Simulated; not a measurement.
zinc blende GaP, (110) cell, strained to Si -1.0% (held in plane at the lattice of Si strained by -1 %): strain -1.62 and -1.70 % in plane, +0.91 % along the normal after relaxing.

```xyz
4
Lattice="3.8304 0.0000 0.0000 0.0000 5.4127 0.0000 0.0000 0.0000 3.9291" Properties=species:S:1:pos:R:3 pbc="T T T"
Ga     0.0000    -0.0098     0.0000
P      1.9152     1.3630     0.0000
Ga     1.9152     2.6965     1.9645
P      0.0000     4.0694     1.9645
```

Values marked by level come from PBE (plane waves to 420 eV, PAW); r2SCAN (plane waves to 500 eV, PAW); PBE with spin-orbit coupling (plane waves to 420 eV, PAW); HSE06 (plane waves to 420 eV, PAW); HSE06 with spin-orbit coupling (plane waves to 420 eV, PAW). Geometries and values that name no level are of the first. Values not marked SOC have no spin–orbit coupling; PBE gaps are too small against experiment. Its k-point mesh 8×6×8, Fermi–Dirac width 0.01 eV. HSE06 ran on meshes of its own (5×4×5, 5×3×4); its edges and gaps are taken over the mesh and over extra points off it, mostly where PBE has its edges.

All levels ran on one geometry.

```csv
level,mesh,gap (eV),valence edge over the mean potential (eV),conduction edge (eV)
PBE,8×6×8,1.38,3.65,5.03
r2SCAN,8×6×8,1.62,3.47,5.09
HSE06,5×4×5,(withheld),(withheld),(withheld)
PBE+SOC,8×6×8,1.36,3.67,5.03
HSE06+SOC,5×3×4,(withheld),(withheld),(withheld)
```

### Question
Complete the blanks.

### Answer

- HSE06, gap (eV): 2.05
- HSE06, valence edge over the mean potential (eV): 3.21
- HSE06, conduction edge (eV): 5.26
- HSE06+SOC, gap (eV): 2.03
- HSE06+SOC, valence edge over the mean potential (eV): 3.24
- HSE06+SOC, conduction edge (eV): 5.27
